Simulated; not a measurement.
## A computed series for Ir: response to strain

Start from Ir in the fcc (Cu type) structure (space group Fm-3m, No. 225; relaxed with 0.1 eV smearing).

```xyz
1
Lattice="0.0000 1.9358 1.9358 1.9358 0.0000 1.9358 1.9358 1.9358 0.0000" Properties=species:S:1:pos:R:3 pbc="T T T"
Ir     0.0000     0.0000     0.0000
```

Cartesian axes are those of the cell as printed.

Strains are applied to the cell and any free atomic positions relax.

Calculations: plane-wave PAW DFT at the PBE level (unnamed code 420 eV), spin-orbit coupling left out.

Candidates:
(a) uniaxial strain ε_zz = −2.00 %
(b) uniaxial strain ε_zz = +2.50 %
(c) uniaxial strain ε_zz = +1.50 %

Notes on the quantities. energy relative to the base: free energy F.

Task: Order them by energy relative to the base, lowest first.

Result: (c) uniaxial strain ε_zz = +1.50 % (+5.7 meV/atom), (a) uniaxial strain ε_zz = −2.00 % (+11 meV/atom), (b) uniaxial strain ε_zz = +2.50 % (+16 meV/atom)

No phonon test of stability was made. The final runs are not spin-polarised.
